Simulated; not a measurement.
A computed series for SiO2: pressure series

The reference is SiO₂ in the rutile structure (space group P4_2/mnm, No. 136).

SiO₂ is taken in the tetragonal space group P4₂/mnm (No. 136), the rutile structure, Pearson symbol tP6. Lattice parameters: a = b = 4.1848 Å, c = 2.6684 Å, α = β = γ = 90.00°. Si on 2a sees 6 O at 1.760–1.812 Å (octahedral). O on 4g is surrounded by 3 Si at 1.760–1.812 Å (trigonal planar). (Neighbours: up to the widest gap in distance over summed covalent radii, below 1.35, at either atom.)

Cell and atoms are relaxed at each pressure within the tetragonal rutile structure. At 75 and 100 GPa this is a hypothetical phase: real SiO₂ has by then left it for the orthorhombic CaCl₂ type.

All numbers come from r2SCAN/PAW, spin-orbit coupling left out, earlier PAW set.

```csv
change,hole mass,band gap,density
base,"1.7 mₑ along c, 1.1 mₑ across (at Γ)",6.53 eV,4.27 g/cm³
pressure −2 GPa,"1.8 mₑ along c, 1.1 mₑ across (at Γ)",6.42 eV,4.24 g/cm³
pressure −1 GPa,"1.8 mₑ along c, 1.1 mₑ across (at Γ)",6.47 eV,4.26 g/cm³
pressure 3 GPa,"1.7 mₑ along c, 1.1 mₑ across (at Γ)",6.69 eV,4.31 g/cm³
pressure 7 GPa,"1.6 mₑ along c, 1.1 mₑ across (at Γ)",…,4.36 g/cm³
pressure 15 GPa,"1.6 mₑ along c, 1.1 mₑ across (at Γ)",7.27 eV,4.46 g/cm³
pressure 30 GPa,"1.4 mₑ along c, 1.1 mₑ across (at Γ)",7.84 eV,4.63 g/cm³
pressure 50 GPa,"1.3 mₑ along c, 1.0 mₑ across (at Γ)",7.92 eV,4.83 g/cm³
pressure 75 GPa,–,8.00 eV,…
pressure 100 GPa,"1.2 mₑ along c, 1.0 mₑ across (at Γ)",8.06 eV,5.24 g/cm³
```

Problem. Some entries are withheld; estimate them.

Solution. 
- pressure 7 GPa, band gap: 6.89 eV
- pressure 75 GPa, density: 5.04 g/cm³

Load acts through the strain it causes; cell and atoms are relaxed under it. Masses are band curvatures over ±0.01 Å⁻¹ around the edge. No phonon test of stability was made. Competing high-pressure phases were not computed.
